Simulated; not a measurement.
## Hypothetical diamond Zn, response to strain

The reference is Zn in the diamond structure (space group Fd-3m, No. 227; a hypothetical phase, not in the database extracts checked; relaxed with 0.1 eV smearing).

```
Zn
1.0
    0.00000     2.91341     2.91341
    2.91341     0.00000     2.91341
    2.91341     2.91341     0.00000
Zn
2
Direct
  0.25000   0.25000   0.25000
  0.00000   0.00000   0.00000
```

Cartesian axes are those of the cell as printed.

Strains are applied to the cell and any free atomic positions relax.

Levels (PAW): PBE (420 eV, no SOC); PBEsol (420 eV, without spin-orbit coupling).

The base cell above is that of PBE; each level relaxes its own structures.

Notes on the quantities. energy relative to the base: free energy F.

```tsv
case	energy relative to the base, PBE	energy relative to the base, PBEsol
isotropic strain −1.94 %	+7.3 meV/atom	+9.2 meV/atom
isotropic strain −0.76 %	+1.1 meV/atom	+1.3 meV/atom
uniaxial strain ε_zz = +1.65 %	+0.4 meV/atom	+0.4 meV/atom
```

The two levels differ by at most about 1.9 meV/atom. They put the cases in the same order.

Stability against distortions was not tested.
